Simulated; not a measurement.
Band structure of LuIn3 (Pm-3m, 4 atoms in the cell).

```xyz
4
Lattice="4.5739 0.0000 0.0000 0.0000 4.5739 0.0000 0.0000 0.0000 4.5739" Properties=species:S:1:pos:R:3 pbc="T T T"
Lu     0.0000     0.0000     0.0000
In     2.2870     0.0000     2.2870
In     0.0000     2.2870     2.2870
In     2.2870     2.2870     0.0000
```

Computed with PBEsol, default PAW files made with PBE (plane waves).

Settings: basis.ecutwfc = 420 eV; kpoints.mp_grid.grid = 6 6 6; hamiltonian.xc = pbesol; hamiltonian.pseudopotentials = {kind: paw} (the program's default PAW files); scf.occupations.method = fermi_dirac; scf.occupations.width = 0.05 eV; kpoints.band_path.npoints = 8.

The starting cell comes from a database of computed structures (which also holds hypothetical and non-ambient phases and stackings), without a prior relaxation at this level. Spin-orbit coupling is off.

Levels in eV from the Fermi level, bands 29 to 36:
| point | 29 | 30 | 31 | 32 | 33 | 34 | 35 | 36 |
|---|---|---|---|---|---|---|---|---|
| Γ | -2.88 | -1.79 | -1.79 | -1.79 | 1.88 | 2.24 | 2.24 | 2.24 |
| X | -1.50 | -1.50 | -1.37 | -1.02 | 1.26 | 1.26 | 1.28 | 2.29 |
| M | -5.35 | -4.29 | -0.36 | -0.36 | 1.20 | 1.87 | 2.06 | 2.66 |
| R | -5.04 | -3.86 | -2.72 | -2.72 | -2.72 | 0.45 | 3.23 | 3.23 |

Bands cross the Fermi level along this path, so the cell is metallic at this level.

Keys are those of the program.
